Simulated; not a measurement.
Start from K3Sb (space group P6_3/mmc, No. 194).

```xyz
8
Lattice="6.0148 0.0000 0.0000 -3.0074 5.2090 0.0000 0.0000 0.0000 10.6768" Properties=species:S:1:pos:R:3 pbc="T T T"
Sb     0.0000     3.4726     2.6692
Sb     3.0074     1.7363     8.0076
K      0.0000     0.0000     2.6692
K      0.0000     0.0000     8.0076
K      0.0000     3.4726     6.2107
K      3.0074     1.7363     0.8722
K      0.0000     3.4726     9.8046
K      3.0074     1.7363     4.4662
```

Cartesian axes are those of the cell as printed.

Calculations: PBEsol (plane waves to 420 eV, PAW, scalar-relativistic without spin-orbit coupling).

Now apply this change: uniaxial strain ε_zz = +3.00 %, all other strain components held at zero; the atoms relax in the strained cell.

Problem. Predict the stress tensor and what it implies for the stiffness.

Solution. Stress of the strained cell less that of the base (GPa, compression positive):
```
  -0.11    0.00    0.00
   0.00   -0.11    0.00
   0.00    0.00   -0.76
```

Then −Δσ_ii/ε with ε = 0.0300 gives secant stiffness values (nonlinear terms included at this strain): C33 ≈ 25 GPa.

Stability against distortions was not tested.

The program is a first-principles code.
